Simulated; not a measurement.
Base system: BaTiO3 (space group R3m, No. 160).

```
BaTiO3
1.0
    2.81731     1.62657     2.30835
   -2.81731     1.62657     2.30835
    0.00000    -3.25315     2.30835
Ba Ti O
1 1 3
Direct
  0.00040   0.00040   0.00040
  0.51147   0.51147   0.51147
  0.48850   0.98221   0.48850
  0.48850   0.48850   0.98221
  0.98221   0.48850   0.48850
```

Computed with PBEsol/PAW, no spin-orbit coupling.

Carriers are added at fixed cell with a uniform background; the Fermi–Dirac width is that of 300 K.

One change was made to it. Results:

```tsv
quantity	base	after
gap between the host's bands	2.32 eV	1.94 eV
Fermi level relative to the doped band's edge (positive inside the band; to 0.05 eV)	–	+0.20 eV
largest internal atomic displacement	–	0.115 Å
gap character	indirect, T → Γ	indirect, T → Γ
```

What was done to the base?
(A) holes 3.0×10^21 cm⁻³
(B) electrons 3.0×10^21 cm⁻³
(C) electrons 1.0×10^22 cm⁻³
(D) electrons 2.0×10^21 cm⁻³
(E) electrons 2.0×10^22 cm⁻³

D, electrons 2.0×10^21 cm⁻³. For comparison, the gap between the host's bands in the other runs: electrons 2.0×10^22 cm⁻³ gives 3.16 eV; electrons 1.0×10^22 cm⁻³ gives 2.55 eV; holes 3.0×10^21 cm⁻³ gives 2.30 eV; electrons 3.0×10^21 cm⁻³ gives 2.01 eV.

Carriers are added with a uniform compensating background; total energy and stress of such cells depend on the potential's zero and are not compared; many-body gap narrowing is missing at this level. Stability against distortions was not tested. All final runs are without spin polarisation. This is not the structure that BaTiO3 has at room temperature and ambient pressure. Labels are those of the standard path for the cell's own space group.
